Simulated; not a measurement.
O on the 1x1 (101) surface of tetragonal HfO2 (a metastable polymorph) (cut with top plane O), one in a 1x1 cell, energies for each (23.0 Å²). Energies are against ½ O2(g), without zero-point or thermal terms; each row is named by its start. No converged result for: 7 more starts.

Host crystal: tetragonal HfO2, with a band gap (PBE, scalar-relativistic without spin-orbit coupling).

All values below come from PBE (plane waves to 420 eV, PAW).

Model: 19-atom slab, 7.6 Å thick at the start under the adsorbate (thin: gaps and levels are the slab's own), 6x3x1 mesh, Fermi-Dirac 0.01 eV, dipole correction, 8 atoms held, the rest relaxed; each run with such symmetry as its start has; spin-polarised, no spin-orbit, no U, no dispersion correction.

A negative adsorption energy means that the adsorbate is more stable on the surface than in its reference. Starts that drift may end in the same place. Both rows are triplet states with O bonded to Hf alone. A spin-paired peroxo group, with the added O bonded to a surface O, is the usual form on such oxides; it is not among these rows and may lie lower, so the lower row need not be the ground state. Heights count from the host atoms within 0.3 Å of the top one.

```
starting site             E_ads (eV)  height (Å)  nearest host atom (Å)  bonded to  change of the vacuum step (eV)  lateral drift (Å)  moment (μB)
------------------------  ----------  ----------  ---------------------  ---------  ------------------------------  -----------------  -----------
bridge Hf-O (span 2.0 Å)        1.97        1.30                Hf 2.10         Hf                            1.06                0.7          2.0
bridge O-O (span 4.0 Å)         1.61        1.27                Hf 2.08         Hf                            1.10                1.2          2.0
```
